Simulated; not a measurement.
Base system: P in the black-P type structure (space group Cmce, No. 64; a = 3.302 Å, b = 10.691 Å, c = 4.467 Å; layered, stacked along the Cartesian y axis).

The other end (x = 1) is Bi (space group Cmce, No. 64; a model cell, its experimental status unchecked; layered, stacked along the Cartesian y axis): 35.31 Å³/atom, gap zero; this end may not be an ambient phase.

Computed with r2SCAN+rVV10, scalar-relativistic without spin-orbit coupling.

It is then changed as follows: Bi replaces 37.5 % of the P, ordered in a cell of 8 atoms (starting symmetry Pm) and fully relaxed.

Tabulated Pauling electronegativity and covalent radius: P 2.19, 1.07 Å; Bi 2.02, 1.48 Å.

Starting cell:

```
CELL_PARAMETERS angstrom
     -3.60105     0.00000     0.00000
      0.00000     0.00000    -4.87095
      0.00000   -11.65841     0.00000
ATOMIC_POSITIONS crystal
  Bi 0.50000 0.41490 0.90092
  Bi 0.00000 0.41490 0.40092
  P  0.50000 0.58510 0.09908
  P  0.00000 0.58510 0.59908
  P  0.50000 0.08510 0.40092
  P  0.00000 0.08510 0.90092
  P  0.50000 0.91490 0.59908
  Bi 0.00000 0.91490 0.09908
```

Problem. What happens to the mixing energy and deviation of the volume from the linear?

Solution. The mixing energy comes out as +0.13 eV/atom (to 0.01 eV only: unlike meshes or grids) (against an end that may be hypothetical); the deviation of the volume from the linear (Vegard-type) interpolation amounts to -3.7 %.

These are small ordered cells, not random alloys; other orderings at the same x differ. With Bi present, leaving out spin-orbit coupling can change the band edges. Whether these cells are dynamically stable was not tested. All final runs are without spin polarisation. Bi changed shape or symmetry markedly on relaxing and may have left the parent's structure type. Gaps under 0.05 eV, about the width of the smearing, are given as zero. This is not the structure that Bi has at room temperature and ambient pressure. The zero or small gap of Bi3P5 and P can change with the level of theory.
